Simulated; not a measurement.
Base system: AlFe in the CsCl type structure (space group Pm-3m, No. 221; ferromagnetic).

Space group Pm-3m (No. 221); a = b = c = 2.8454 Å, α = β = γ = 90.00°

```tsv
atom	site	symmetry	x	y	z
Al	1a	m-3m	0.0000	0.0000	0.0000
Fe	1b	m-3m	0.5000	0.5000	0.5000
```

Method: PBEsol, no spin-orbit coupling.

For the base:

```
Property                     Value
-------------------  -------------
Magnetic state       ferromagnetic
Lattice parameter a        2.845 Å
```

It is then changed as follows: every Fe is replaced by Ni, then cell and atoms are relaxed.

Question: How does this affect the magnetic state and lattice parameter a?

Answer: The magnetic state goes from ferromagnetic to non-magnetic; the lattice parameter a grows by 0.017 Å to 2.862 Å.

Other magnetic orders, which the real material may have, were not ruled out. No phonon test of stability was made. Seeded moments were not kept for Fe → Ni. Spin-polarised in the final run: base; the other runs are not.
